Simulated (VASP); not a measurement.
**TiS2: energy against strain**

TiS2 (1T layered, P-3m1, 18.107 Å³/atom and stress up to 0.20 GPa in the relaxed cell, c along z) under an equal strain ε along x and y, with z held. PBEsol in VASP (plane waves, PAW), 480 eV, 16×16×8 Γ-centred mesh, Methfessel-Paxton smearing 0.10 eV; ions are relaxed, or left where forces stay under 0.02 eV/Å, within the symmetry of each cell. Against the start cell, which lies near the measured one, the relaxed cell differs by -5.4 % in volume and -1.6 % in c; the values below rest on it.

Here s stands for strain and y for E less E0.

| strain (%) | E less E0 (meV/atom) |
|---|---|
| -2.00 | 10.11 |
| -1.50 | 6.04 |
| -1.00 | 3.01 |
| 0.00 | 0.00 |
| 1.50 | 2.79 |
| 2.00 | 5.57 |
| 3.00 | ? |

Q: Fit y against s with a parabola, and predict the withheld value at s = 3.00.

A: Least squares gives y = -0.023 - 1.1127·s + 1.9661·s². Residuals (row less fit): 0.043, -0.030, -0.046, 0.023, 0.058, -0.046; standard error 0.060 (degrees of freedom: 3). Twice the quadratic coefficient over the volume, 2 × 1.9661 meV × 10⁴ × 0.1602 / 18.107 Å³, is the elastic constants 2(C11 + C12) = about 350 GPa. At the withheld row, y = -0.023 - 1.1127 × 3.0 + 1.9661 × 3.0² = 14.334 meV/atom. The calculation gives 13.72 meV/atom, 0.614 meV/atom below the prediction (4.5 % of the range of y in the table). The row lies outside the fitted rows, so this is an extrapolation. From the scatter of the fitted rows alone, a prediction at this place has a standard error of 0.138 meV/atom, so the miss is 4.4 times that.

A polynomial of degree 3 through the 9 other runs of the series gives 13.76 there, so most of the miss is curvature that the fit leaves out. In a metal these values are sensitive to mesh and smearing; energies are taken to zero smearing, stresses follow the free energy. The runs aren't spin-polarised. For TiS2: without a dispersion term in the relaxation, distances and binding between the weakly bound layers, chains or molecules are unreliable, and so is what depends on them. Rows are the converged runs of the series near zero and its far end, less any whose ions stayed unrelaxed beside relaxed ones; series whose fitted rows scatter by over a few per cent of the range, as at a crossing or softening among them, aren't shown in this form. Most that stay on the fit to the last digits aren't either.
